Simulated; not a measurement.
Take Sn in the diamond structure (space group Fd-3m, No. 227; a = 6.656 Å; relaxed with 0.1 eV smearing) as the base. Axes: x, y, z lie along the cube axes.

Computed with plane-wave PAW DFT at the PBE level (unnamed code 420 eV), without spin-orbit coupling.

Strains are applied to the cell and any free atomic positions relax; under biaxial strain the out-of-plane vector relaxes too.

One change was made to it. Results:

```csv
quantity,base,after
shortest interatomic distance,5.447 bohr,5.458 bohr
energy relative to the base (free energy F),0 meV/atom,+4.8 meV/atom
```

**Question.** Which change produced these results?
A) biaxial strain +2.08 %, plane normal [111], relaxed out of plane
B) biaxial strain −2.08 %, plane normal [111], relaxed out of plane
C) biaxial strain +1.67 %, plane normal [111], relaxed out of plane
D) biaxial strain −1.25 %, plane normal [111], relaxed out of plane
E) biaxial strain +1.25 %, plane normal [111], relaxed out of plane

**Answer.** C, biaxial strain +1.67 %, plane normal [111], relaxed out of plane. For comparison, the energy relative to the base in the other runs: biaxial strain −1.25 %, plane normal [111], relaxed out of plane gives +2.9 meV/atom; biaxial strain −2.08 %, plane normal [111], relaxed out of plane gives +8.1 meV/atom; biaxial strain +1.25 %, plane normal [111], relaxed out of plane gives +2.7 meV/atom; biaxial strain +2.08 %, plane normal [111], relaxed out of plane gives +7.4 meV/atom.

Whether these cells are dynamically stable was not tested.
